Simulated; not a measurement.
## A self-consistent single point of SrHfO₃ (I4/mcm, 10 atoms in the cell) with the unnamed code

Computed with PBE0, default PAW files made with PBE (plane waves; the unnamed code).

This input was run:

Unnamed-code input:
```yaml
# SrHfO3
crystal:
  lattice:
    - [-2.825613, 2.825613, 4.077554]
    - [2.825613, -2.825613, 4.077554]
    - [2.825613, 2.825613, -4.077554]
  atoms:
    - { symbol: Sr, position: [0.250000, 0.750000, 0.500000] }
    - { symbol: Sr, position: [0.750000, 0.250000, 0.500000] }
    - { symbol: Hf, position: [0.500000, 0.500000, 0.000000] }
    - { symbol: Hf, position: [0.000000, 0.000000, 0.000000] }
    - { symbol: O, position: [0.698410, 0.198410, 0.896820] }
    - { symbol: O, position: [0.301590, 0.801590, 0.103180] }
    - { symbol: O, position: [0.198410, 0.301590, 0.500000] }
    - { symbol: O, position: [0.801590, 0.698410, 0.500000] }
    - { symbol: O, position: [0.750000, 0.750000, 0.000000] }
    - { symbol: O, position: [0.250000, 0.250000, 0.000000] }
basis:
  ecutwfc: 420.0
kpoints:
  mp_grid: { grid: [3, 3, 3] }
hamiltonian:
  xc: pbe0
  pseudopotentials: { kind: paw }
scf:
  occupations: { method: fermi_dirac, width: 0.01 }
output:
  forces: true
  eigenvalues: true
  stress: true
```

The program printed (abridged):

```
WARN output.stress: scf.convergence.dr2_threshold = 1e-7 eV (the SCF's general default) is looser than the 1e-9 eV advised for a printed stress (1e-10 eV for …
WARN output.stress: scf.exx.energy_threshold = 1e-6 eV is looser than the 1e-7 eV advised for a stress under a hybrid functional (1e-8 eV for each atom of the …
WARN dft: RAYON_NUM_THREADS=1 ignored (pool sized by the plan → 1); use --threads N
Pseudopotentials: kind: paw
Pseudopotential: Sr, paw, valence charge 10
Pseudopotential: Hf, paw, valence charge 26
Pseudopotential: O, paw, valence charge 6
Crystal: 10 atoms, lattice volume = 130.222 Å³
Basis set: ecut = 420 eV, 2573 PW (Γ), exchange–correlation on 80×80×80 points (8 copies of the dense FFT grid, shifted against one another)
Bands: 65, of which v1, the nominal top of the filled ones, is band 54 counted from 1 (53 counted from 0)
Symmetry: 16 space group operations
Space group: I4/mcm (ITA 140), of the structure as read, at distance tolerance 5.1e-5 Å
k-points: 6 of 27
PAW frozen core: Sr, regenerated for the run's functional, and the local potential with it
PAW frozen core: Hf, regenerated for the run's functional, and the local potential with it
PAW frozen core: O, regenerated for the run's functional, and the local potential with it
Initial density: superposition of atomic densities (neutral atoms: chi_scale 0, normalization atom), corrected by the library's trained network
Initial wavefunctions: pseudopotential atomic-orbital guess
Eigensolver: davidson
Functional: x = pbe(κ = 0.804, μ = 0.2195149727645171), c = pbe(β = 0.06672455060314922), warm-up for x = 0.75 pbe(κ = 0.804, μ = 0.2195149727645171) + 0.25 exact, c = pbe(β = 0.06672455060314922)
   [... inner SCF lines left out ...]
SCF 1 stopped early in 2 iterations: F = -41953.796534 eV  dr2 = 8.10e-4
Functional: x = 0.75 pbe(κ = 0.804, μ = 0.2195149727645171) + 0.25 exact, c = pbe(β = 0.06672455060314922)
Exchange kernel: α = 0.2500, full range, Wigner–Seitz truncation, v(0) = 8015.7316 eV·Å³, q-mesh 3×3×3, nearest image of the exchange supercell L = 16.95 Å, …
SCF 2 stopped early in 7 iterations: F = -41954.662245 eV  dr2 = 5.02e-6
hybrid outer 1: dexx = +6.311e-2 eV, tail = 2.22e-3 eV
Exchange kernel: α = 0.2500, full range, Wigner–Seitz truncation, v(0) = 8015.7316 eV·Å³, q-mesh 3×3×3, nearest image of the exchange supercell L = 16.95 Å, …
SCF 3 converged in 7 iterations: F = -41954.661453 eV  dr2 = 1.44e-9
hybrid outer 2: dexx = +5.025e-6 eV, tail = 6.01e-7 eV, Δε = 1.19e-2 eV (about 6.55e-4 eV left of the loop's levels), ΔF = 8.91e-4 eV/Å (tail 7.01e-4)
Exchange kernel: α = 0.2500, full range, Wigner–Seitz truncation, v(0) = 8015.7316 eV·Å³, q-mesh 3×3×3, nearest image of the exchange supercell L = 16.95 Å, …
SCF 4 converged in 2 iterations: F = -41954.661454 eV  dr2 = 1.19e-9
hybrid outer 3: dexx = +5.598e-9 eV, tail = 3.44e-9 eV, Δε = 1.08e-4 eV (about 1.89e-5 eV left of the loop's levels), ΔF = 7.68e-6 eV/Å (tail 3.69e-5)
hybrid SCF converged: 3 outer / 16 inner (+2 warm-up), last move |dexx| = 5.60e-9 eV, tail = 3.44e-9 eV
Stability not checked (fock_operator)
Free energy (F): -41954.661454 eV
Frozen-core exchange: fock
Harris-Foulkes:  -41954.661454 eV  (|F-HF|=2.91e-10)
Internal energy: -41954.661454 eV  (E = F + TS)
E sigma→0 (E₀):  -41954.661454 eV
Fermi energy:    13.510341 eV
--- Per-component energies (eV) ---
  E_band       = -427.202548
  E_kinetic    = 2401.984975
  E_local      = -15884.213110  (includes V_loc(G=0)·N_el)
  E_nonlocal   = -1827.321977
  E_hartree    = 7014.019907
  E_xc         = -1074.540219
  E_vxc        = -1103.402011  (∫ρ·V_xc dr)
  E_exx        = -441.228407  (= α·E_x^exact, valence–valence)
  E_paw        = -20052.604232  (= ΣΔE_a)
  E_vpaw       = 2840.150942  (= ΣTr[D̂ρ^β])
  E_aug_tail   = 0.014830  (compensation charges beyond the density's cutoff)
  E_ewald      = -12092.131043
  E_core_change = 1.357822  (= ΣΔE_core)
  E_smearing   = -0.000000  (= −TS)
  E_closure    = 0.000001  (closes the sum)
  Σ components = -41954.661454   (vs F -41954.661454, Δ=0.00e0)
--- Forces (eV/Å), atoms counted from 1 ---
  atom   1  Sr    -0.00000000     0.00000000     0.00000000
  atom   2  Sr     0.00000000     0.00000000     0.00000000
  atom   3  Hf     0.00000000    -0.00000000     0.00000000
  atom   4  Hf     0.00000000    -0.00000000     0.00000000
  atom   5  O     -0.17126005    -0.17126005    -0.00000000
  atom   6  O      0.17126005     0.17126005    -0.00000000
  atom   7  O      0.17126005    -0.17126005    -0.00000000
  atom   8  O     -0.17126005     0.17126005    -0.00000000
  atom   9  O      0.00000000     0.00000000     0.00000000
  atom  10  O      0.00000000    -0.00000000     0.00000000
  max |Σ_I F_I| component: 2.79e-17 eV/Å
--- Stress (GPa, compression-positive) ---
       10.071848      -0.000000       0.000000
       -0.000000      10.071848       0.000000
        0.000000       0.000000      10.140544
  P = ⅓ Tr σ = 10.0947 GPa (100.947 kbar)
  The stress holds the Pulay correction. Without it, at fixed plane waves, as pw.x and ABINIT print it: P = 9.6657 GPa
--- Band table (eV; the first three rows and the last of 6) ---
  k-point 0: bands = ["-51.7067", "-51.7024", "-24.0857", "-24.0363", "-19.4811", "-19.4643", "-19.4643", "-19.2669", "-19.2313", "-19.2313", "-8.2850", "-7.8467", "-7.6198", "-6.6181", "-6.6128", "-6.6128", "-5.1252", "-5.1252", "-4.8331", [...]
  k-point 1: bands = ["-51.7055", "-51.7036", "-24.0754", "-24.0477", "-19.4912", "-19.4748", "-19.4172", "-19.2773", "-19.2587", "-19.2235", "-8.3722", "-7.5964", "-7.5183", "-7.1915", "-6.8706", "-6.7245", "-4.8808", "-4.8085", "-4.7505", [...]
  k-point 2: bands = ["-51.7056", "-51.7034", "-24.0744", "-24.0486", "-19.4299", "-19.4095", "-19.4081", "-19.3215", "-19.2918", "-19.2901", "-8.0724", "-7.5630", "-7.4318", "-7.2638", "-6.9202", "-6.9084", "-4.9924", "-4.8977", "-4.7055", [...]
  k-point 5: bands = ["-51.7048", "-51.7043", "-24.0620", "-24.0616", "-19.4933", "-19.4169", "-19.4138", "-19.2870", "-19.2839", "-19.2509", "-8.1279", "-8.0401", "-7.3147", "-7.0642", "-7.0186", "-6.7544", "-4.9196", "-4.7728", "-4.7132", [...]
```

The run converged, with 18 iterations in all over 4 SCF loops.

The starting cell comes from a database of computed structures (which also holds hypothetical and non-ambient phases and stackings), without a prior relaxation at this level. Its lattice was rescaled by a random factor within 2.5 % of one. Spin-orbit coupling is off. With a pressure of about 10 GPa the cell is away from its equilibrium volume at this level. The unnamed code's pressure includes its estimate of the finite-basis (Pulay) stress.

Cost on one core of a shared machine: roughly 40 s.
